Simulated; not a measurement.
Results of PBE-D3(BJ) (plane waves, PAW) for NiAs-type CoSb.

Run with plane-wave cutoff 520 eV, 18×18×12 k mesh (along the axes of the cell as run), Fermi–Dirac smearing 0.05 eV, no spin polarisation, scalar-relativistic PAW data made under PBE.

A third-order Birch–Murnaghan fit to the energies gives V0 = 16.324 Å³/atom, B0 = 148 GPa, B′ = 4.8.

| V (Å³/atom) | P (GPa) |
|---|---|
| 15.672 | (withheld) |
| 15.998 | (withheld) |
| 16.325 | -0.01 |
| 16.651 | -2.79 |
| 16.978 | -5.27 |

Problem. Estimate the withheld pressures from this fit; the answers are the runs' own values.

Solution. 
- 15.672, P (GPa): 6.65
- 15.998, P (GPa): 3.13

The formula P = (3/2) B0 (x^(7/3) − x^(5/3)) [1 + (3/4)(B′ − 4)(x^(2/3) − 1)] with x = V0/V meets the computed pressures within 0.03 GPa when these rounded values are put in.

Shape and atoms are relaxed at each volume.

Note: the bulk modulus comes from volumes at which shape and atoms were relaxed.

Spin–orbit coupling is not included.

The computed numbers hold no vibrational or temperature effects.
